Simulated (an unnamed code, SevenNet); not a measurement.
## BaAl4 (I4/mmm, No. 139): properties by level of theory

```csv
level (code),lattice constant a (Å),c axis length (Å)
SevenNet-l3i5 (SevenNet),[?],11.337
PBE (unnamed code),4.570,11.328
revPBE (unnamed code),4.601,[?]
PBE-D4 (unnamed code),4.512,[?]
```

**Question.** Complete the blanks.

**Answer.** 
- SevenNet-l3i5 (SevenNet), lattice constant a (Å): 4.579
- revPBE (unnamed code), c axis length (Å): 11.398
- PBE-D4 (unnamed code), c axis length (Å): 11.233

The unnamed code's density-functional and Hartree–Fock values are scalar-relativistic unless marked +SOC, with PAW data made under PBE.
